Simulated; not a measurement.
Start from a 16-atom supercell of HfC in the rock salt structure (space group Fm-3m, No. 225; a = 4.652 Å) at its relaxed geometry.

(Cell as relaxed with PBE.)

Levels (PAW): PBE (420 eV, scalar-relativistic without spin-orbit coupling); PBEsol (420 eV, without spin-orbit coupling).

Each level relaxes its own structure.

The change: a neutral C interstitial (started 1.64 Å from the nearest host atom), atoms relaxed at fixed cell, starting from a slightly rattled geometry.

```json
[
 {"quantity": "pressure", "PBE": "10.0 GPa", "PBEsol": "[?]"},
 {"quantity": "final site of the added atom", "PBE": "2 C at 1.54 Å and 4 Hf at 2.04–2.27 Å", "PBEsol": "[?]"},
 {"quantity": "largest displacement of a host atom from its site in the perfect cell", "PBE": "0.27 Å", "PBEsol": "[?]"}
]
```

Task: What does PBEsol give?

Result: 
- pressure, PBEsol: 10.4 GPa
- final site of the added atom, PBEsol: 2 C at 1.53 Å and 4 Hf at 2.02–2.25 Å
- largest displacement of a host atom from its site in the perfect cell, PBEsol: 0.26 Å

PBE's pressure lies 0.4 GPa below PBEsol's; they agree on the final site of the added atom, with 2 C and 4 Hf neighbours at nearly the same distances. Neither level is exact; PBEsol is the comparison here, not a measurement.

The cell is small, so the values are those of an ordered compound at a high defect concentration; dilute-limit values will differ. All final runs are without spin polarisation.
